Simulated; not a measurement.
# S on the 1x1 (0001) surface of hcp Co, ferromagnetic, one in a 2x2 cell, started at the site 'top Co'

Method: PBE (plane waves to 420 eV, PAW).

Model: 17-atom slab, 6.0 Å thick at the start under the adsorbate (thin: gaps and levels are the slab's own), 7x7x1 mesh, Fermi-Dirac 0.1 eV, dipole correction, 8 atoms held, the rest relaxed; held to the start's symmetry, so lower structures may exist; spin-polarised, no spin-orbit, no U, no dispersion correction. At the end it is bonded to Co. In PBE this state lies 1.26 eV over the lowest of the starts that converged ('hollow Co-Co-Co over Co at depth 2.0 Å').

```
Item                                                                                                                      Result
--------------------------------------------------------------------------------------  ----------------------------------------
adsorption energy against ⅛ S8(g)                                                                                       -0.81 eV
work function of the top face                                                                                            5.54 eV
change of the work function                                                                                              0.57 eV
change of the step from the bottom to the top vacuum level, against the clean slab                                       0.57 eV
energy released by relaxation                                                                                            0.73 eV
height of the binding atom over the mean of the host atoms within 0.3 Å of the top one                                   1.921 Å
magnetic moment of the cell                                                                                             26.89 μB
nearest host atoms of the binding atom                                                  Co at 2.02 Å, Co at 3.13 Å, Co at 3.13 Å
largest move of a host atom                                                                                               0.09 Å
cost                                                                                                 very roughly 8 core-minutes
```

A negative adsorption energy means that the adsorbate is more stable on the surface than in its reference.
